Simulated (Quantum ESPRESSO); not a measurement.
Worked example: self-consistent single point of Li2S (Fm-3m, 3 atoms in the cell) in Quantum ESPRESSO.

Level of theory: PBE, GBRV 1.5 ultrasoft (PBE) pseudopotentials (plane waves; Quantum ESPRESSO).

The change in words: lattice scaled by 0.98. Reference geometry:
```yaml
crystal:
  lattice:
    - [0.00000, 2.83517, 2.83517]
    - [2.83517, 0.00000, 2.83517]
    - [2.83517, 2.83517, 0.00000]
  atoms:
    - { symbol: Li, position: [0.75000, 0.75000, 0.75000] }
    - { symbol: Li, position: [0.25000, 0.25000, 0.25000] }
    - { symbol: S, position: [0.00000, 0.00000, 0.00000] }
```

Reference input (self-consistent single point, DFT, PBE, plane waves, GBRV 1.5 ultrasoft (PBE) pseudopotentials): ecutwfc = 40 Ry; ecutrho = 200 Ry; occupations = smearing; smearing = fermi-dirac; degauss = 0.00147 Ry; potentials = {Li: li_pbe_v1.4.uspp.F.UPF, S: s_pbe_v1.4.uspp.F.UPF}; K_POINTS = automatic 7 7 7 0 0 0; conv_thr = 1e-08 Ry; mixing_beta = 0.7. This run's input differs from it in these lines:

```diff
@@ -11,3 +11,3 @@
  ibrav = 0
- celldm(1) = 7.57692467
+ celldm(1) = 7.42538725
  nat = 3
```

Log, with long lists cut:

```
     Self-consistent Calculation

     iteration #  1     ecut=    40.00 Ry     beta= 0.70

---- Real-time Memory Report at c_bands before calling an iterative solver
            87 MiB given to the printing process from OS
            22 MiB allocation reported by mallinfo(arena+hblkhd)
------------------

     Threshold (ethr) on eigenvalues was too large:
     Diagonalizing with lowered threshold

---- Real-time Memory Report at c_bands before calling an iterative solver
           104 MiB given to the printing process from OS
            35 MiB allocation reported by mallinfo(arena+hblkhd)
------------------

   [... lines left out ...]

---- Real-time Memory Report at c_bands before calling an iterative solver
           105 MiB given to the printing process from OS
            38 MiB allocation reported by mallinfo(arena+hblkhd)
------------------

     total energy              =     -53.33831172 Ry
     estimated scf accuracy    <       0.00000004 Ry

     iteration #  7     ecut=    40.00 Ry     beta= 0.70

---- Real-time Memory Report at c_bands before calling an iterative solver
           106 MiB given to the printing process from OS
            38 MiB allocation reported by mallinfo(arena+hblkhd)
------------------
     End of self-consistent calculation

     the Fermi energy is     3.6448 ev

!    total energy              =     -53.33831174 Ry
     estimated scf accuracy    <          3.0E-09 Ry
     smearing contrib. (-TS)   =       0.00000000 Ry
     internal energy E=F+TS    =     -53.33831174 Ry

     convergence has been achieved in   7 iterations

     Forces acting on atoms (cartesian axes, Ry/au):

     atom    1 type  1   force =     0.00000000    0.00000000   -0.00000000
   [... zero for the other atoms too ...]

     Total force =     0.000000     Total SCF correction =     0.000000

          total   stress  (Ry/bohr**3)                   (kbar)     P=       37.39
   0.00025417   0.00000000   0.00000000           37.39        0.00        0.00
   0.00000000   0.00025417   0.00000000            0.00       37.39        0.00
   0.00000000   0.00000000   0.00025417            0.00        0.00       37.39

   JOB DONE.
```

The run converged in 7 iterations. Against the reference run the free energy rises by 12.2 meV/atom, the pressure goes from 0.77 to 3.74 GPa and the gap on the mesh goes from 3.532 to 3.495 eV.

The starting cell comes from a database of computed structures (which also holds hypothetical and non-ambient phases and stackings), without a prior relaxation at this level. For this run, on top of that: lattice scaled by 0.98. With a pressure of about 4 GPa the cell is away from its equilibrium volume at this level.
